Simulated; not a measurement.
Start of a relaxation of (CsPbCl3)3/(CsCaBr3)7 cubic perovskite (001) superlattice on CsPbCl3 (CsPbCl3 and CsCaBr3 held in this type, which need not be the stable form; untilted, as the cell's symmetry holds it, where a distortion can lie lower):

```yaml
crystal:
  lattice:
    - [5.73320, 0.00000, 0.00000]
    - [0.00000, 5.73320, 0.00000]
    - [0.00000, 0.00000, 57.80831]
  atoms:
    - { symbol: Cs, position: [0.00000, 0.00000, 0.00000] }
    - { symbol: Cl, position: [0.50000, 0.50000, 0.00000] }
    - { symbol: Pb, position: [0.50000, 0.50000, 0.04959] }
    - { symbol: Cl, position: [0.50000, 0.00000, 0.04959] }
    - { symbol: Cl, position: [0.00000, 0.50000, 0.04959] }
    - { symbol: Cs, position: [0.00000, 0.00000, 0.09918] }
    - { symbol: Cl, position: [0.50000, 0.50000, 0.09918] }
    - { symbol: Pb, position: [0.50000, 0.50000, 0.14876] }
    - { symbol: Cl, position: [0.50000, 0.00000, 0.14876] }
    - { symbol: Cl, position: [0.00000, 0.50000, 0.14876] }
    - { symbol: Cs, position: [0.00000, 0.00000, 0.19835] }
    - { symbol: Cl, position: [0.50000, 0.50000, 0.19835] }
    - { symbol: Pb, position: [0.50000, 0.50000, 0.24794] }
    - { symbol: Cl, position: [0.50000, 0.00000, 0.24794] }
    - { symbol: Cl, position: [0.00000, 0.50000, 0.24794] }
    - { symbol: Cs, position: [0.00000, 0.00000, 0.29782] }
    - { symbol: Br, position: [0.50000, 0.50000, 0.29782] }
    - { symbol: Ca, position: [0.50000, 0.50000, 0.34800] }
    - { symbol: Br, position: [0.50000, 0.00000, 0.34800] }
    - { symbol: Br, position: [0.00000, 0.50000, 0.34800] }
    - { symbol: Cs, position: [0.00000, 0.00000, 0.39818] }
    - { symbol: Br, position: [0.50000, 0.50000, 0.39818] }
    - { symbol: Ca, position: [0.50000, 0.50000, 0.44835] }
    - { symbol: Br, position: [0.50000, 0.00000, 0.44835] }
    - { symbol: Br, position: [0.00000, 0.50000, 0.44835] }
    - { symbol: Cs, position: [0.00000, 0.00000, 0.49853] }
    - { symbol: Br, position: [0.50000, 0.50000, 0.49853] }
    - { symbol: Ca, position: [0.50000, 0.50000, 0.54871] }
    - { symbol: Br, position: [0.50000, 0.00000, 0.54871] }
    - { symbol: Br, position: [0.00000, 0.50000, 0.54871] }
    - { symbol: Cs, position: [0.00000, 0.00000, 0.59888] }
    - { symbol: Br, position: [0.50000, 0.50000, 0.59888] }
    - { symbol: Ca, position: [0.50000, 0.50000, 0.64906] }
    - { symbol: Br, position: [0.50000, 0.00000, 0.64906] }
    - { symbol: Br, position: [0.00000, 0.50000, 0.64906] }
    - { symbol: Cs, position: [0.00000, 0.00000, 0.69923] }
    - { symbol: Br, position: [0.50000, 0.50000, 0.69923] }
    - { symbol: Ca, position: [0.50000, 0.50000, 0.74941] }
    - { symbol: Br, position: [0.50000, 0.00000, 0.74941] }
    - { symbol: Br, position: [0.00000, 0.50000, 0.74941] }
    - { symbol: Cs, position: [0.00000, 0.00000, 0.79959] }
    - { symbol: Br, position: [0.50000, 0.50000, 0.79959] }
    - { symbol: Ca, position: [0.50000, 0.50000, 0.84976] }
    - { symbol: Br, position: [0.50000, 0.00000, 0.84976] }
    - { symbol: Br, position: [0.00000, 0.50000, 0.84976] }
    - { symbol: Cs, position: [0.00000, 0.00000, 0.89994] }
    - { symbol: Br, position: [0.50000, 0.50000, 0.89994] }
    - { symbol: Ca, position: [0.50000, 0.50000, 0.95012] }
    - { symbol: Br, position: [0.50000, 0.00000, 0.95012] }
    - { symbol: Br, position: [0.00000, 0.50000, 0.95012] }
```

Computed with PBE (plane waves to 420 eV, PAW). Spin–orbit coupling is left out. Its k-point mesh 4×4×1, Fermi–Dirac width 0.01 eV.

Held fixed: cell quantities a, b, angles; free forces relaxed under 0.02 eV/Å.

Task: What does it relax into, and how much energy is released?

Result: The energy falls by 0.084 eV, and the end has space group P4mm, which the start had and the run cannot lower.

```yaml
crystal:
  lattice:
    - [5.73320, 0.00000, 0.00000]
    - [0.00000, 5.73320, 0.00000]
    - [0.00000, 0.00000, 57.67186]
  atoms:
    - { symbol: Cs, position: [0.00000, 0.00000, 0.99936] }
    - { symbol: Cl, position: [0.50000, 0.50000, 0.99767] }
    - { symbol: Pb, position: [0.50000, 0.50000, 0.04773] }
    - { symbol: Cl, position: [0.50000, 0.00000, 0.04813] }
    - { symbol: Cl, position: [0.00000, 0.50000, 0.04813] }
    - { symbol: Cs, position: [0.00000, 0.00000, 0.09761] }
    - { symbol: Cl, position: [0.50000, 0.50000, 0.09734] }
    - { symbol: Pb, position: [0.50000, 0.50000, 0.14697] }
    - { symbol: Cl, position: [0.50000, 0.00000, 0.14677] }
    - { symbol: Cl, position: [0.00000, 0.50000, 0.14677] }
    - { symbol: Cs, position: [0.00000, 0.00000, 0.19741] }
    - { symbol: Cl, position: [0.50000, 0.50000, 0.19684] }
    - { symbol: Pb, position: [0.50000, 0.50000, 0.24601] }
    - { symbol: Cl, position: [0.50000, 0.00000, 0.24515] }
    - { symbol: Cl, position: [0.00000, 0.50000, 0.24515] }
    - { symbol: Cs, position: [0.00000, 0.00000, 0.29771] }
    - { symbol: Br, position: [0.50000, 0.50000, 0.29898] }
    - { symbol: Ca, position: [0.50000, 0.50000, 0.34919] }
    - { symbol: Br, position: [0.50000, 0.00000, 0.34879] }
    - { symbol: Br, position: [0.00000, 0.50000, 0.34879] }
    - { symbol: Cs, position: [0.00000, 0.00000, 0.39909] }
    - { symbol: Br, position: [0.50000, 0.50000, 0.39922] }
    - { symbol: Ca, position: [0.50000, 0.50000, 0.44941] }
    - { symbol: Br, position: [0.50000, 0.00000, 0.44931] }
    - { symbol: Br, position: [0.00000, 0.50000, 0.44931] }
    - { symbol: Cs, position: [0.00000, 0.00000, 0.49956] }
    - { symbol: Br, position: [0.50000, 0.50000, 0.49950] }
    - { symbol: Ca, position: [0.50000, 0.50000, 0.54967] }
    - { symbol: Br, position: [0.50000, 0.00000, 0.54961] }
    - { symbol: Br, position: [0.00000, 0.50000, 0.54961] }
    - { symbol: Cs, position: [0.00000, 0.00000, 0.59986] }
    - { symbol: Br, position: [0.50000, 0.50000, 0.59976] }
    - { symbol: Ca, position: [0.50000, 0.50000, 0.64992] }
    - { symbol: Br, position: [0.50000, 0.00000, 0.64986] }
    - { symbol: Br, position: [0.00000, 0.50000, 0.64986] }
    - { symbol: Cs, position: [0.00000, 0.00000, 0.70010] }
    - { symbol: Br, position: [0.50000, 0.50000, 0.70001] }
    - { symbol: Ca, position: [0.50000, 0.50000, 0.75015] }
    - { symbol: Br, position: [0.50000, 0.00000, 0.75009] }
    - { symbol: Br, position: [0.00000, 0.50000, 0.75009] }
    - { symbol: Cs, position: [0.00000, 0.00000, 0.80028] }
    - { symbol: Br, position: [0.50000, 0.50000, 0.80023] }
    - { symbol: Ca, position: [0.50000, 0.50000, 0.85040] }
    - { symbol: Br, position: [0.50000, 0.00000, 0.85028] }
    - { symbol: Br, position: [0.00000, 0.50000, 0.85028] }
    - { symbol: Cs, position: [0.00000, 0.00000, 0.90025] }
    - { symbol: Br, position: [0.50000, 0.50000, 0.90044] }
    - { symbol: Ca, position: [0.50000, 0.50000, 0.95079] }
    - { symbol: Br, position: [0.50000, 0.00000, 0.95054] }
    - { symbol: Br, position: [0.00000, 0.50000, 0.95054] }
```
